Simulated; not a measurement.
**A computed series for ZrGe: response to strain**

Base system: ZrGe (space group Pnma, No. 62; a = 7.109 Å, b = 3.941 Å, c = 5.426 Å; a cell from a computed database, its experimental status unchecked). Axes: x, y, z lie along a, b, c of the conventional cell.

Strains are applied to the cell and any free atomic positions relax; under biaxial strain the out-of-plane vector relaxes too; under stress the whole cell relaxes.

The values are results of PBE (PAW; 420 eV plane waves; without spin-orbit coupling), earlier PAW set, not measurements.

Notes on the quantities. energy relative to the base: free energy F.

| variant | volume per atom | energy relative to the base | space group |
|---|---|---|---|
| base | 19.00 Å³ | 0 meV/atom | Pnma (No. 62) |
| biaxial strain −0.86 %, plane normal [001], relaxed out of plane | 18.76 Å³ | – | Pnma (No. 62) |
| biaxial strain +1.46 %, plane normal [001], relaxed out of plane | 19.40 Å³ | – | Pnma (No. 62) |
| uniaxial strain ε_xx = −0.58 % | 18.89 Å³ | +0.4 meV/atom | Pnma (No. 62) |
| uniaxial strain ε_xx = +0.63 % | 19.12 Å³ | +0.5 meV/atom | Pnma (No. 62) |
| uniaxial strain ε_yy = −0.50 % | 18.90 Å³ | +0.3 meV/atom | Pnma (No. 62) |
| uniaxial stress, 5 GPa tension along z | … | … | Pnma (No. 62) |
| tensor shear ε_yz = +3.98 % | 18.97 Å³ | +18 meV/atom | P2_1/c (No. 14) |
| uniaxial stress, 1 GPa compression along z | 18.95 Å³ | +0.3 meV/atom | Pnma (No. 62) |
| uniaxial stress, 0.5 GPa compression along z | 18.98 Å³ | +0.1 meV/atom | Pnma (No. 62) |

Complete the table.


- uniaxial stress, 5 GPa tension along z, volume per atom: 19.26 Å³
- uniaxial stress, 5 GPa tension along z, energy relative to the base: +7.4 meV/atom

Without a gap, meshes like the base's 7×12×9 leave anisotropic stresses uncertain by several tenths of a GPa, and small strain energies with them. Beyond what the load breaks, stability against distortions was not tested. The final runs are not spin-polarised.
